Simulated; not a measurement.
A 65-atom cell of H interstitial in zinc-blende BP, charge +1, off equilibrium (a step of a relaxation). The numbers are results of PBE, PAW (plane waves to 420 eV), not measurements. 2×2×2 shifted k-points, no spin polarisation. The relaxation began from host sites, with small random moves. Other starts of this defect can end lower.

```
65
Lattice="9.097 0.000 0.000 0.000 0.000 -9.097 0.000 9.097 0.000" Properties=species:S:1:pos:R:3 pbc="T T T"
B     -0.007    -0.002    -0.002
B      0.020     2.300    -2.285
B      2.249     2.243    -0.004
B      2.267     0.007    -2.259
P      1.120     3.407    -1.155
P      1.138     1.137    -3.417
P      3.368     1.117    -1.107
P      3.414     3.405    -3.396
B     -0.011     4.540     0.006
B      0.011     6.829    -2.279
B      2.267     6.824     0.006
B      2.294     4.575    -2.268
P      1.134     7.963    -1.132
P      1.136     5.692    -3.418
P      3.401     5.676    -1.147
P      3.412     7.945    -3.415
B      0.001    -0.007    -4.544
B     -0.012     2.276    -6.826
B      2.286     2.262    -4.555
B      2.288    -0.019    -6.840
P      1.139     3.409    -5.695
P      1.126     1.121    -7.950
P      3.408     1.140    -5.679
P      3.393     3.423    -7.989
B      0.002     4.550    -4.557
B      0.002     6.811    -6.823
B      2.268     6.826    -4.550
B      2.258     4.529    -6.831
P      1.122     7.949    -5.684
P      1.131     5.673    -7.963
P      3.409     5.682    -5.668
P      3.408     7.951    -7.961
B      4.525     0.011     0.005
B      4.554     2.292    -2.284
B      6.825     2.288    -0.010
B      6.822    -0.033    -2.275
P      5.684     3.416    -1.130
P      5.681     1.126    -3.401
P      7.959     1.136    -1.136
P      7.959     3.414    -3.423
B      4.543     4.528    -0.011
B      4.561     6.817    -2.292
B      6.828     6.836    -0.013
B      6.830     4.574    -2.310
P      5.692     7.949    -1.163
P      5.699     5.680    -3.422
P      7.974     5.695    -1.129
P      7.960     7.968    -3.407
B      4.556     0.005    -4.529
B      4.545     2.270    -6.785
B      6.843     2.264    -4.545
B      6.838     0.002    -6.810
P      5.698     3.425    -5.681
P      5.670     1.127    -7.942
P      7.957     1.122    -5.698
P      7.956     3.400    -7.956
B      4.553     4.549    -4.549
B      4.551     6.812    -6.799
B      6.832     6.826    -4.553
B      6.818     4.572    -6.814
P      5.685     7.965    -5.676
P      5.681     5.690    -7.964
P      7.948     5.677    -5.693
P      7.968     7.949    -7.960
H      4.653     2.322    -0.049
```

### Question
Which atoms (counted from 1) feel the largest forces, and how much energy is released by the end of this relaxation?

### Answer

| atom | Fx | Fy | Fz | size (eV/Å) |
|---|---|---|---|---|
| P24 | 0.08 | -0.85 | 0.60 | 1.04 |
| B12 | -0.56 | -0.54 | -0.28 | 0.83 |
| B41 | 0.06 | 0.77 | 0.02 | 0.77 |
| B33 | 0.33 | -0.67 | -0.08 | 0.75 |
| P7 | 0.50 | 0.27 | -0.47 | 0.74 |
| B36 | 0.07 | 0.71 | -0.01 | 0.71 |
Relaxation lowers the energy by 1.66 eV.
